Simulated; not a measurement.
Results of PBEsol (PAW) for ErPd3 (Pm-3m, No. 221).

Run with plane-wave cutoff 500 eV, 14×14×14 k mesh, Fermi–Dirac smearing 0.1 eV, spin-polarised start, scalar-relativistic PAW data made under PBE.

Cell (relaxed at this level):

```
CELL_PARAMETERS angstrom
      4.04398     0.00000     0.00000
      0.00000     4.04398     0.00000
      0.00000     0.00000     4.04398
ATOMIC_POSITIONS crystal
  Er 0.00000 0.00000 0.00000
  Pd 0.50000 0.00000 0.50000
  Pd 0.00000 0.50000 0.50000
  Pd 0.50000 0.50000 0.00000
```

Problem. Estimate the magnetic moment (largest site, within a sphere) that the calculation returns.

Solution. 
magnetic moment (largest site, within a sphere): 2.72 μB

The run finds no gap.

Note: the magnetic order was assumed, not searched for or taken from measurement; the 4f shell is treated without U or exact exchange, so its levels and filling can be wrong.

Moments are spin moments.

Spin–orbit coupling is not included.

Static lattice: no zero-point or thermal effects.

Cost on a shared machine: about 8 core-minutes (a rough figure).
